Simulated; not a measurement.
Consider FeS2 (space group Pa-3, No. 205; a = 5.403 Å; non-magnetic).

All numbers come from plane-wave PAW DFT at the r2SCAN level (unnamed code 500 eV), spin-orbit coupling left out.

For the base:

| Quantity | Value |
|---|---|
| Pressure | 0.01 GPa |

Now apply this change: every lattice vector is shortened by 0.46 %, atoms relaxed at fixed cell.

Problem. What does the calculation give for the energy relative to the base and pressure after the change?

Solution. The energy rises by 1.2 meV/atom; the pressure grows by 2.22 GPa, from 0.01 GPa to 2.23 GPa.

The cells carry an imposed strain or load. Whether these cells are dynamically stable was not tested. Seeded moments were not kept for the base. The final runs are not spin-polarised.
